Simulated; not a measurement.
# A computed series for HfO2: point defects

Take an 18-atom supercell of HfO2 in the fluorite structure (space group Fm-3m, No. 225; a = 5.098 Å) at its relaxed geometry as the base.

One neutral defect a cell, atoms relaxed at fixed cell.

All numbers come from Kohn–Sham DFT with the PBE functional, run with PAW and 420 eV plane waves, no spin-orbit coupling.

Candidates:
(a) H interstitial (started 2.21 Å from the nearest host atom)
(b) O interstitial (started 1.78 Å from the nearest host atom)
(c) Li interstitial (started 1.78 Å from the nearest host atom)

Question: Order them by largest displacement of a host atom from its site in the perfect cell, lowest first.

Answer: (a) H interstitial (started 2.21 Å from the nearest host atom) (0.04 Å), (c) Li interstitial (started 1.78 Å from the nearest host atom) (0.19 Å), (b) O interstitial (started 1.78 Å from the nearest host atom) (0.70 Å)

HfO2 itself is non-magnetic; any moment comes from the defect, and its spin state is the one reached from the starting moments. In so small a cell the defect repeats every few ångströms: this is an ordered compound, not a dilute defect. Starting moments died away, wholly or in part, for O interstitial (started 1.78 Å from the nearest host atom) and Li interstitial (started 1.78 Å from the nearest host atom); another magnetic solution may exist. This is not the structure that HfO2 has at room temperature and ambient pressure.
